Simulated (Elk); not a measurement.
Elk run on Sn (Im-3m, 1 atom in the cell): self-consistent single point.

Method of the run: Elk 10.2.4 with LDA (PW92), all-electron FP-LAPW, Elk's shipped species files, APW+lo basis with extra local orbitals.

The change in words: lattice scaled by 0.98; nxlo: default → 2; lorbcnd: default → true. Reference geometry:
```xyz
1
Lattice="-1.8890 1.8890 1.8890 1.8890 -1.8890 1.8890 1.8890 1.8890 -1.8890" Properties=species:S:1:pos:R:3 pbc="T T T"
Sn     0.0000     0.0000     0.0000
```

Reference input (self-consistent single point, DFT, LDA (PW92), all-electron FP-LAPW, Elk's shipped species files, default APW+lo basis): swidth = 0.00367493 Ha; ngridk = 10 10 10; maxscl = 100. This run's input differs from it in these lines:

```diff
@@ -2,2 +2,8 @@
   0
+
+nxlo
+  2
+
+lorbcnd
+  .true.
 
@@ -10,5 +16,5 @@
 avec
-   -3.5696283987    3.5696283987    3.5696283987
-    3.5696283987   -3.5696283987    3.5696283987
-    3.5696283987    3.5696283987   -3.5696283987
+   -3.4982364355    3.4982364355    3.4982364355
+    3.4982364355   -3.4982364355    3.4982364355
+    3.4982364355    3.4982364355   -3.4982364355
```

Log, with long lists cut:

```
│ Self-consistent loop started │
│ Loop number : 1 │
 total energy                :     -6176.49306530
│ Loop number : 2 │
 total energy                :     -6176.49701504
RMS change in Kohn-Sham potential (target) :   0.3968565392E-01 (  0.1000000000E-05)
Absolute change in total energy (target)   :   0.3949743552E-02 (  0.1000000000E-03)
│ Loop number : 3 │
 total energy                :     -6176.48771631
RMS change in Kohn-Sham potential (target) :   0.3955078802E-01 (  0.1000000000E-05)
Absolute change in total energy (target)   :   0.8311296466E-02 (  0.1000000000E-03)
│ Loop number : 4 │
   [... lines left out ...]
Absolute change in total energy (target)   :   0.1157598256E-02 (  0.1000000000E-03)
│ Loop number : 12 │
 total energy                :     -6173.76279125
RMS change in Kohn-Sham potential (target) :   0.4389648911E-07 (  0.1000000000E-05)
Absolute change in total energy (target)   :   0.2897069598E-03 (  0.1000000000E-03)
│ Loop number : 13 │
 total energy                :     -6173.76279047
RMS change in Kohn-Sham potential (target) :   0.7364353474E-08 (  0.1000000000E-05)
Absolute change in total energy (target)   :   0.7320279201E-04 (  0.1000000000E-03)
Convergence targets achieved

│ Loop number : 14 │

Energies :
 Fermi                       :     0.258082407022
 total energy                :     -6173.76279052

Density of states at Fermi energy :    19.29899167
 (states/Hartree/unit cell)

Estimated indirect band gap :   0.1917686548E-02
 from k-point     45 to k-point      4
Estimated direct band gap   :   0.7192670323E-02
 at k-point     45

Charges :
 core                        :    30.00000000
 valence                     :    20.00000000
 interstitial                :    1.887660683
 muffin-tins (core leakage)
  species :    1 (Sn)
   atom    1                 :    48.11233932     (  0.6814593443E-04)
 total in muffin-tins        :    48.11233932
 total calculated charge     :    49.99686504
 total charge                :    50.00000000
 error                       :   0.3134960140E-02

│ Self-consistent loop stopped │
```

The run converged in 14 iterations. The count includes the last loop, which Elk runs after its targets are met. Against the reference run the free energy falls by 18.9 meV/atom.

The starting cell comes from a database of computed structures (which also holds hypothetical and non-ambient phases and stackings), without a prior relaxation at this level. Its lattice was rescaled by up to half a per cent. For this run, on top of that: lattice scaled by 0.98. Values depend on the basis (sphere radii, cutoffs, local orbitals), which need not be converged. The log's line on a gap gives a spacing of levels on this mesh, which the program prints for metals too.
